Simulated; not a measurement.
Formation energy of the localised charge states of Zn on the In site in bixbyite In2O3 (start: the In site of twofold symmetry; 80-site cell, 2×2×2 Γ-centred sampling) against the Fermi level, O-rich (Δμ(In) = -3.89 eV, Δμ(Zn) = -2.85 eV, bounded by wurtzite ZnO; only phases computed here count, gases as isolated molecules at 0 K). Computed with PBE, PAW (plane waves to 420 eV).

Charges with a result: +1, 0, −1. Others weren't obtained, and one of them could lie lower, also by skipping a charge.

Details: 80-site cell; 2×2×2 Γ-centred k-points; host gap 0.94 eV; charged states image-corrected; no spin–orbit coupling; not converged in cell size; flagged in the runs: a host whose relaxation on this sampling wasn't shown to rest, a strain field that reaches the edge of the cell, host ions not shown at rest.

Left out: charge +1 (carrier in host band states).

```tsv
E_F − E_VBM (eV)	q = 0	q = −1
0.00	1.35	1.75
0.12	1.35	1.64
0.23	1.35	1.52
0.35	1.35	1.40
0.47	1.35	1.29
0.59	1.35	1.17
0.70	1.35	1.05
0.82	1.35	0.93
0.94	1.35	0.82
```

Crossings of the lowest lines: (0/−1) at 0.40 eV.
